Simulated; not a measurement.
The reference is BeSe in the zinc blende structure (space group F-43m, No. 216; a = 5.129 Å). Axes: x, y, z lie along the cube axes.

It is then changed as follows: uniaxial strain ε_xx = +1.34 %, all other strain components held at zero; the atoms relax in the strained cell.

Levels (PAW): PBEsol (420 eV, spin-orbit coupling left out); HSE06 (420 eV, without spin-orbit coupling).

The geometry is relaxed with PBEsol.

| Item | Result |
|---|---|
| PBEsol band gap | 2.44 eV |

With HSE06 at the same geometry, the band gap grows by 0.98 eV, from 2.44 eV to 3.42 eV.

Single points use the geometry relaxed with PBEsol. The hybrid gap comes from the SCF mesh plus the semilocal run's edge points and a few special points and is an upper bound. No phonon test of stability was made.
